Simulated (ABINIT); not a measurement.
A working ABINIT input for VW (Cmmm, 2 atoms in the cell) (DFT, LDA (PW92), plane waves, PAW (JTH v2.0 LDA PAW)):

```
# VW, JTH v2.0 LDA PAW
pp_dirpath "./"
pseudos "V.LDA_PW-JTH.xml, W.LDA_PW-JTH.xml"
acell 2.6755889657 2.6755889657 4.2261230000 Angstrom
rprim
         0.5713388789   -0.8207142532    0.0000000000
         0.5713388789    0.8207142532    0.0000000000
         0.0000000000    0.0000000000    1.0000000000
natom 2
ntypat 2
znucl 23 74
typat 1 2
xred
         0.0000000000    0.0000000000    0.0000000000
         0.5000000000    0.5000000000    0.5000000000
ecut 30 Ha
pawecutdg 60 Ha
pawxcdev 0
occopt 7
tsmear 0.1 eV
nband 19
kptopt 1
ngkpt 8 8 5
nshiftk 1
shiftk 0 0 0
nstep 60
tolvrs 1.0e-10
prtwf 0
prtden 0
prtvol 1
```

The run converged in 22 iterations: free energy E − TS -3850.71 eV; Fermi level (on the code's own zero) 10.05 eV; pressure -2.87 GPa. Each of these slips is then made, one at a time:

(1)
```diff
-ngkpt 8 8 5
+ngkpt 1 1 1
```

(2)
```diff
-pp_dirpath "./"
-pseudos "V.LDA_PW-JTH.xml, W.LDA_PW-JTH.xml"
```

(3)
```diff
-pseudos "V.LDA_PW-JTH.xml, W.LDA_PW-JTH.xml"
+pseudos "W.LDA_PW-JTH.xml, V.LDA_PW-JTH.xml"
```

Task: What happens in each case?

Result: 
(1) A single k-point for a small metallic cell. The run converged in 18 iterations without an error; against the sound input the free energy falls by 500 meV/atom and the pressure goes from -2.87 to 24.34 GPa.

(2) No pseudopotentials named. The program stopped before any SCF iteration, with the message: `pseudos` variable must be specified in input when the code is invoked with the `abinit t01.in` syntax.

(3) Potential files assigned to the wrong elements. The program stopped before any SCF iteration.
```
For pseudopotential 1  znucl from user input file=   2.3000E+01
while znucl from pseudopotential file=  7.4000E+01
Action: check znucl in input file, or check psp file. They must agree.
For pseudopotential 2  znucl from user input file=   7.4000E+01
while znucl from pseudopotential file=  2.3000E+01
Action: check znucl in input file, or check psp f [...]
```

The starting cell comes from a database of computed structures (which also holds hypothetical and non-ambient phases and stackings), without a prior relaxation at this level. Its lattice was rescaled by a random factor within 2.5 % of one. Spin polarisation is off.

Left out of this page: 4 runs of the series outside the window shown, repeating another row's setting, or not comparable.
